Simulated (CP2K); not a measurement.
Short convergence ladders for ScGa3 (P4mm, 4 atoms in the cell)

```xyz
4
Lattice="4.0614 0.0000 0.0000 0.0000 4.0614 0.0000 0.0000 0.0000 4.0614" Properties=species:S:1:pos:R:3 pbc="T T T"
Sc     0.0000     0.0000     0.0500
Ga     2.0307     2.0307     0.0000
Ga     0.0000     2.0307     2.0307
Ga     2.0307     0.0000     2.0307
```

Base method: PBEsol, GPW, DZVP-MOLOPT-SR-GTH basis, GTH-PBE potentials (GTH_POTENTIALS) in CP2K.

Base settings: CUTOFF = 600 Ry; REL_CUTOFF = 40 Ry; SMEAR/METHOD = FERMI_DIRAC; ELECTRONIC_TEMPERATURE = 1160.45 K; KPOINTS/SCHEME = MONKHORST-PACK 4 4 4; GAMMA_CENTERED = T; XC_FUNCTIONAL = PBE:PBESOL; Sc/BASIS_SET = DZVP-MOLOPT-SR-GTH-q11; Sc/POTENTIAL = GTH-PBE-q11; Ga/BASIS_SET = DZVP-MOLOPT-SR-GTH-q13.

**The k-point mesh**

Moved along: GAMMA_CENTERED.

The second cell is the first with its lattice scaled by 0.98.

Only quantities that move along the ladder and can be compared are tabulated.

```tsv
KPOINTS/SCHEME	free energy less the last step's (meV/atom)	energy of the compressed cell less the first (meV/atom)	pressure (GPa)	largest difference of a force vector from the last step's (eV/Å)
MONKHORST-PACK 2 2 2	127.39	35.78	2.64	0.068
MONKHORST-PACK 3 3 3	51.31	10.40	-0.80	0.029
MONKHORST-PACK 4 4 4	-4.94	23.35	0.92	0.013
MONKHORST-PACK 5 5 5	-3.50	13.33	-0.55	0.015
MONKHORST-PACK 6 6 6	-4.64	15.65	-0.15	0.001
MONKHORST-PACK 8 8 8	0.00	15.38	-0.15	0.000
```

Coarsest KPOINTS/SCHEME that holds the forces within 0.01 eV/Å of the last step, with all finer ones: MONKHORST-PACK 6 6 6; the step before is off by 0.015 eV/Å.

Coarsest KPOINTS/SCHEME that holds the energy of the compressed cell less the first within 1 meV/atom of the last step, with all finer ones: MONKHORST-PACK 6 6 6; the step before is off by 2.0 meV/atom.

Coarsest KPOINTS/SCHEME that holds the pressure within 0.2 GPa of the last step, with all finer ones: MONKHORST-PACK 6 6 6; the step before is off by 0.40 GPa.

**The k-point mesh at a smearing width of 0.02 eV**

In this ladder: ELECTRONIC_TEMPERATURE = 232.09 K. Moved along: GAMMA_CENTERED.

Only quantities that move along the ladder and can be compared are tabulated.

```csv
KPOINTS/SCHEME,free energy less the last step's (meV/atom),pressure (GPa),largest difference of a force vector from the last step's (eV/Å)
MONKHORST-PACK 3 3 3,49.63,-1.35,0.022
MONKHORST-PACK 4 4 4,-8.03,1.04,0.018
MONKHORST-PACK 5 5 5,-11.38,-0.71,0.015
MONKHORST-PACK 7 7 7,0.00,-0.67,0.000
```

Coarsest KPOINTS/SCHEME that holds the pressure within 0.1 GPa of the last step, with all finer ones: MONKHORST-PACK 5 5 5; the step before is off by 1.7 GPa. This does not show convergence: the last two steps are both odd meshes and may agree by chance, and at the wider base smearing 5 5 5 is still 0.40 GPa from 8 8 8.

Coarsest KPOINTS/SCHEME that holds the forces within 0.02 eV/Å: not settled: the last two steps still differ by 0.015 eV/Å, over half the tolerance, so the ladder does not show it.

Coarsest KPOINTS/SCHEME that holds the free energy within 5 meV/atom: not settled: the last two steps still differ by 11 meV/atom, over half the tolerance, so the ladder does not show it.

**The k-point mesh at a smearing width of 0.3 eV**

In this ladder: ELECTRONIC_TEMPERATURE = 3481.36 K. Moved along: GAMMA_CENTERED.

Only quantities that move along the ladder and can be compared are tabulated.

```tsv
KPOINTS/SCHEME	free energy less the last step's (meV/atom)	pressure (GPa)	largest difference of a force vector from the last step's (eV/Å)
MONKHORST-PACK 3 3 3	33.28	0.70	0.016
MONKHORST-PACK 4 4 4	-7.95	0.74	0.011
MONKHORST-PACK 5 5 5	-3.42	0.41	0.005
MONKHORST-PACK 7 7 7	0.00	0.31	0.000
```

Coarsest KPOINTS/SCHEME that holds the free energy within 5 meV/atom: not settled: the last two steps still differ by 3.4 meV/atom, over half the tolerance, so the ladder does not show it.

Coarsest KPOINTS/SCHEME that holds the pressure within 0.2 GPa: not settled: the last two steps still differ by 0.10 GPa, over half the tolerance, so the ladder does not show it.

Two neighbours can agree and both be off: MONKHORST-PACK 3 3 3 and MONKHORST-PACK 4 4 4 differ by 0.04 GPa in the pressure, yet lie about 0.43 GPa from the last step.

On the base run: the starting cell comes from a database of computed structures (which also holds hypothetical and non-ambient phases and stackings), without a prior relaxation at this level. Its lattice was rescaled by up to half a per cent. One atom was moved a little off its site on purpose. Values carry the incompleteness of an atom-centred basis. The potentials were made for another functional than the one used. Without a gap this mesh is coarse (it stands for a supercell whose shortest vector is 16 Å).
